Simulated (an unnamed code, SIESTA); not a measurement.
A SIESTA input for a self-consistent single point of B₂Pt₃ (Cm, 5 atoms in the cell) (DFT, GGA PBEsol, numerical atomic orbitals DZP, PseudoDojo PBEsol standard norm-conserving potentials (rewritten from UPF to PSML)):

```
# files in the folder: B.psml Pt.psml (PseudoDojo PBEsol standard)
SystemName  B2Pt3
SystemLabel B2Pt3

NumberOfAtoms                5
NumberOfSpecies              2
%block ChemicalSpeciesLabel
  1 5 B
  2 78 Pt
%endblock ChemicalSpeciesLabel
LatticeConstant              1.0 Ang
%block LatticeVectors
     2.740180000   -1.584740000    0.000000000
     2.740180000    1.584740000    0.000000000
    -0.032779000    0.000000000    7.367897000
%endblock LatticeVectors
AtomicCoordinatesFormat      Bohr
%block AtomicCoordinatesAndAtomicSpecies
    -0.037396265   -0.000000000    9.290326892  1
    -0.013698959    0.000000000    3.893931393  1
     3.436044453    0.000000000    1.931023509  2
     6.854696203   -0.000000000   11.496057258  2
     6.897932295    0.000000000    6.456655361  2
%endblock AtomicCoordinatesAndAtomicSpecies

XC.functional                GGA
XC.authors                   PBEsol
PAO.BasisSize                DZP
PAO.EnergyShift              0.01 Ry
MeshCutoff                   400 Ry
%block kgrid.MonkhorstPack
    9   0   0  0.0
    0   9   0  0.0
    0   0   4  0.0
%endblock kgrid.MonkhorstPack
OccupationFunction           FD
ElectronicTemperature        100.0 meV

MaxSCFIterations             150
SCF.Mixer.Method             Broyden
SCF.Mixer.Weight             0.25
SCF.Mixer.History            8
SCF.DM.Tolerance             1.0E-05
Diag.ParallelOverK           true
WriteForces                  true
Charge.Mulliken              end
```

Task: Write the same calculation as an input for the unnamed code.

Result: One input that does it (others would too):

Unnamed-code input:
```yaml
crystal:
  lattice:
    - [2.740180, -1.584740, 0.000000]
    - [2.740180, 1.584740, 0.000000]
    - [-0.032779, 0.000000, 7.367897]
  atoms:
    - { symbol: B, position: [0.000380, 0.000380, 0.667250] }
    - { symbol: B, position: [0.000350, 0.000350, 0.279670] }
    - { symbol: Pt, position: [0.332610, 0.332610, 0.138690] }
    - { symbol: Pt, position: [0.666820, 0.666820, 0.825670] }
    - { symbol: Pt, position: [0.668830, 0.668830, 0.463730] }
kpoints:
  mp_grid: { grid: [9, 9, 4] }
hamiltonian:
  xc: pbesol
  pseudopotentials: { paw: { folder: ./paw }, kind: paw }
scf:
  occupations: { method: fermi_dirac, width: 0.1 eV }
output:
  forces: true
  eigenvalues: true
  stress: true
```

Basis settings and potentials, where a program has them, do not carry over. This input uses DFT, PBEsol, plane waves, PAW files made with PBE.

The starting cell comes from a database of computed structures (which also holds hypothetical and non-ambient phases and stackings), without a prior relaxation at this level.
